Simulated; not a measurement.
**(SrZrO3)1/(BaZrO3)6 cubic perovskite (001) superlattice on SrZrO3 (SrZrO3 held in this type, which need not be the stable form; untilted and non-polar, as the cell's symmetry holds it, where a distortion can lie lower)**

A (001) superlattice of 1 unit cells of SrZrO3 and 6 of BaZrO3 (both in the cubic perovskite type), in-plane lattice that of SrZrO3; the cell holds Sr1O21Zr7Ba6 (SrZrO3 held in this type, which need not be the stable form; untilted and non-polar, as the cell's symmetry holds it, where a distortion can lie lower).

The numbers are results of PBE (plane waves to 420 eV, PAW), not measurements. Spin–orbit coupling is left out; PBE gaps are too small against experiment. Its k-point mesh 6×6×1, Fermi–Dirac width 0.01 eV.

- period: 29.72 Å
- in-plane lattice vector: 4.172 Å
- strain of bulk BaZrO3 held on this lattice, in plane and along the normal: -1.31 %, then +0.74 %
- PBE gap of the superlattice over the mesh and listed points off it: 3.15 eV

```
CELL_PARAMETERS angstrom
      4.17207     0.00000     0.00000
      0.00000     4.17207     0.00000
      0.00000     0.00000    29.72432
ATOMIC_POSITIONS crystal
  Sr 0.00000 0.00000 0.00000
  O  0.50000 0.50000 0.00000
  Zr 0.50000 0.50000 0.06994
  O  0.50000 0.00000 0.06902
  O  0.00000 0.50000 0.06902
  Ba 0.00000 0.00000 0.14161
  O  0.50000 0.50000 0.14179
  Zr 0.50000 0.50000 0.21336
  O  0.50000 0.00000 0.21331
  O  0.00000 0.50000 0.21331
  Ba 0.00000 0.00000 0.28503
  O  0.50000 0.50000 0.28505
  Zr 0.50000 0.50000 0.35670
  O  0.50000 0.00000 0.35669
  O  0.00000 0.50000 0.35669
  Ba 0.00000 0.00000 0.42835
  O  0.50000 0.50000 0.42835
  Zr 0.50000 0.50000 0.50000
  O  0.50000 0.00000 0.50000
  O  0.00000 0.50000 0.50000
  Ba 0.00000 0.00000 0.57165
  O  0.50000 0.50000 0.57165
  Zr 0.50000 0.50000 0.64330
  O  0.50000 0.00000 0.64331
  O  0.00000 0.50000 0.64331
  Ba 0.00000 0.00000 0.71497
  O  0.50000 0.50000 0.71495
  Zr 0.50000 0.50000 0.78664
  O  0.50000 0.00000 0.78669
  O  0.00000 0.50000 0.78669
  Ba 0.00000 0.00000 0.85839
  O  0.50000 0.50000 0.85821
  Zr 0.50000 0.50000 0.93006
  O  0.50000 0.00000 0.93098
  O  0.00000 0.50000 0.93098
```
